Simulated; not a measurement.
## A self-consistent single point of CaAu₂ (Imma, 6 atoms in the cell) with the unnamed code

Method: PBEsol, PAW files made with PBE (plane waves; the unnamed code).

This input was run:

Unnamed-code input:
```yaml
crystal:
  lattice:
    - [-2.254734, 3.487906, 4.087444]
    - [2.254734, -3.487906, 4.087444]
    - [2.254734, 3.487906, -4.087444]
  atoms:
    - { symbol: Ca, position_ang: [0.000000, 1.743953, 3.741646] }
    - { symbol: Ca, position_ang: [2.254734, 1.743953, 0.345798] }
    - { symbol: Au, position_ang: [2.254734, -0.273801, 2.778644] }
    - { symbol: Au, position_ang: [-0.000000, 3.761707, 1.308800] }
    - { symbol: Au, position_ang: [-0.000000, 0.273801, 6.866088] }
    - { symbol: Au, position_ang: [2.254734, 3.214105, -2.778644] }
kpoints:
  mp_grid: { grid: [5, 5, 5] }
hamiltonian:
  xc: pbesol
  pseudopotentials: { paw: { folder: ./paw }, kind: paw }
scf:
  occupations: { method: gaussian, width: 0.1 eV }
output:
  forces: true
  eigenvalues: true
  stress: true
```

Output, abridged:

```
WARN basis.ecutwfc = 420 eV, the default
WARN dft: RAYON_NUM_THREADS=1 ignored (pool sized by the plan → 1); use --threads N
Pseudopotentials: kind: paw
Pseudopotential: Ca, paw, valence charge 10
Pseudopotential: Au, paw, valence charge 19
Crystal: 6 atoms, lattice volume = 128.580 Å³
Basis set: ecut = 420 eV, 2541 PW (Γ), exchange–correlation on 80×80×80 points (8 copies of the dense FFT grid, shifted against one another)
Bands: 58, of which v1, the nominal top of the filled ones, is band 48 counted from 1 (47 counted from 0)
Symmetry: 8 space group operations
Space group: Imma (ITA 74), of the structure as read, at distance tolerance 5.0e-5 Å
k-points: 27 of 125
PAW frozen core: Ca, regenerated for the run's functional, and the local potential with it
PAW frozen core: Au, regenerated for the run's functional, and the local potential with it
Initial density: superposition of atomic densities (chi_scale 0.1, normalization cell, long waves kept (reshape's long-wave potential 0.01 eV rms))
Initial wavefunctions: pseudopotential atomic-orbital guess
Eigensolver: davidson
Functional: x = pbesol(κ = 0.804, μ = 0.12345679012345678), c = pbesol(β = 0.046)
SCF iter   1: F=—  HF=-55651.033431 eV  |F-HF|=—  |Δ(HF+E_count)|=         —  Δρ=3.09e-1  dr2=2.84e2  ethr=3.10e-3  ⟨swp⟩=10.6  Hψ=7464  notcnv=0
all-band conjugate gradients solve this SCF's bands
preconditioner: auto → Kerker (q_TF=auto, 2.599 Å⁻¹)
SCF iter   2: F=—  HF=-55630.405483 eV  |F-HF|=—  |Δ(HF+E_count)|=    2.06e1  Δρ=7.54e-2  dr2=1.27e1  ethr=3.10e-3  ⟨swp⟩=4.3  Hψ=3955  notcnv=0  defer=63
SCF iter   3: F=—  HF=-55627.920387 eV  |F-HF|=—  |Δ(HF+E_count)|=    2.49e0  Δρ=3.82e-2  dr2=3.94e0  ethr=3.10e-3  ⟨swp⟩=2.1  Hψ=2754  notcnv=0  defer=112
SCF iter   4: F=—  HF=-55627.020483 eV  |F-HF|=—  |Δ(HF+E_count)|=   9.00e-1  Δρ=1.13e-2  dr2=5.01e-1  ethr=3.10e-3  ⟨swp⟩=2.1  Hψ=2299  notcnv=0  defer=112
SCF iter   5: F=—  HF=-55626.915079 eV  |F-HF|=—  |Δ(HF+E_count)|=   1.05e-1  Δρ=4.90e-3  dr2=1.00e-1  ethr=5.21e-4  ⟨swp⟩=2.0  Hψ=1933  notcnv=0  defer=112
SCF iter   6: F=—  HF=-55626.891746 eV  |F-HF|=—  |Δ(HF+E_count)|=   2.33e-2  Δρ=2.31e-3  dr2=1.83e-2  ethr=1.04e-4  ⟨swp⟩=2.0  Hψ=2007  notcnv=0  defer=112
SCF iter   7: F=—  HF=-55626.887071 eV  |F-HF|=—  |Δ(HF+E_count)|=   4.67e-3  Δρ=1.02e-3  dr2=3.70e-3  ethr=1.90e-5  ⟨swp⟩=2.3  Hψ=1944  notcnv=0  defer=112
SCF iter   8: F=—  HF=-55626.885879 eV  |F-HF|=—  |Δ(HF+E_count)|=   1.19e-3  Δρ=2.81e-4  dr2=2.59e-4  ethr=3.85e-6  ⟨swp⟩=2.0  Hψ=2144  notcnv=0  defer=112
SCF iter   9: F=—  HF=-55626.885810 eV  |F-HF|=—  |Δ(HF+E_count)|=   6.90e-5  Δρ=1.23e-4  dr2=4.97e-5  ethr=2.70e-7  ⟨swp⟩=2.3  Hψ=2031  notcnv=0  defer=112
SCF iter  10: F=—  HF=-55626.885783 eV  |F-HF|=—  |Δ(HF+E_count)|=   2.73e-5  Δρ=1.43e-5  dr2=4.83e-7  ethr=5.17e-8  ⟨swp⟩=2.0  Hψ=2381  notcnv=0  defer=112
SCF iter  11: F=-55626.885783 eV  HF=-55626.885783 eV  |F-HF|=2.83e-8  |Δ(HF+E_count)|=   7.91e-8  Δρ=4.59e-6  dr2=6.13e-8  ethr=1.04e-10  ⟨swp⟩=12.7  Hψ=7929  notcnv=0
SCF 1 converged in 11 iterations: F = -55626.885783 eV  dr2 = 6.13e-8
SCF converged after 11 iterations
Free energy (F): -55626.885783 eV
Harris-Foulkes:  -55626.885783 eV  (|F-HF|=2.83e-8)
Internal energy: -55626.874451 eV  (E = F + TS)
E sigma→0 (E₀):  -55626.880117 eV
Entropy (-TS):   -0.011332 eV (-1.889 meV/atom)
Fermi energy:    14.084696 eV
--- Per-component energies (eV) ---
  E_band       = -1483.569677
  E_kinetic    = 2823.750573
  E_local      = -10693.187481  (includes V_loc(G=0)·N_el)
  E_nonlocal   = 582.347884
  E_hartree    = 4452.345119
  E_xc         = -1112.153046
  E_vxc        = -1363.499044  (∫ρ·V_xc dr)
  E_paw        = -40047.371045  (= ΣΔE_a)
  E_vpaw       = -1737.672865  (= ΣTr[D̂ρ^β])
  E_aug_tail   = 0.006329  (compensation charges beyond the density's cutoff)
  E_ewald      = -11634.088481
  E_core_change = 1.475697  (= ΣΔE_core)
  E_smearing   = -0.011332  (= −TS)
  E_closure    = 0.000000  (closes the sum)
  Σ components = -55626.885783   (vs F -55626.885783, Δ=0.00e0)
--- Forces (eV/Å), atoms counted from 1 ---
  atom   1  Ca    -0.00000000     0.00000000    -0.00074078
  atom   2  Ca     0.00000000    -0.00000000     0.00074078
  atom   3  Au    -0.00000000    -0.02688760    -0.00683952
  atom   4  Au     0.00000000     0.02688760     0.00683952
  atom   5  Au     0.00000000     0.02688760    -0.00683952
  atom   6  Au    -0.00000000    -0.02688760     0.00683952
  max |Σ_I F_I| component: 3.47e-18 eV/Å
--- Stress (GPa, compression-positive) ---
        2.229532       0.000000       0.000000
        0.000000       0.831747      -0.000000
        0.000000      -0.000000       1.097622
  P = ⅓ Tr σ = 1.3863 GPa (13.863 kbar)
  The stress holds the Pulay correction. Without it, at fixed plane waves, as pw.x and ABINIT print it: P = 1.3591 GPa
--- Band table (eV; the first three rows and the last of 27) ---
  k-point 0: bands = ["-91.6065", "-91.5987", "-91.5935", "-91.5886", "-43.0172", "-43.0063", "-42.9980", "-42.9539", "-42.8944", "-42.8932", "-42.8849", "-42.8435", "-42.8381", "-42.8252", "-42.8218", "-42.8186", "-26.6546", "-26.6344", "-7.8826", [...]
  k-point 1: bands = ["-91.6053", "-91.5977", "-91.5948", "-91.5896", "-43.0195", "-43.0153", "-42.9902", "-42.9351", "-42.9075", "-42.8906", "-42.8851", "-42.8496", "-42.8454", "-42.8298", "-42.8145", "-42.8126", "-26.6523", "-26.6361", "-7.8647", [...]
  k-point 2: bands = ["-91.6021", "-91.5981", "-91.5952", "-91.5920", "-43.0238", "-43.0238", "-42.9683", "-42.9370", "-42.9009", "-42.8886", "-42.8858", "-42.8680", "-42.8468", "-42.8383", "-42.8083", "-42.8061", "-26.6467", "-26.6406", "-7.8210", [...]
  k-point 26: bands = ["-91.6039", "-91.5991", "-91.5961", "-91.5883", "-43.0191", "-43.0156", "-42.9864", "-42.9388", "-42.9194", "-42.8848", "-42.8724", "-42.8476", "-42.8471", "-42.8414", "-42.8173", "-42.8055", "-26.6512", "-26.6366", "-7.8921", [...]
```

The run converged in 11 iterations.

The starting cell comes from a database of computed structures (which also holds hypothetical and non-ambient phases and stackings), without a prior relaxation at this level. Its lattice was rescaled by a random factor within 2.5 % of one. Spin-orbit coupling is off. The unnamed code's pressure includes its estimate of the finite-basis (Pulay) stress.
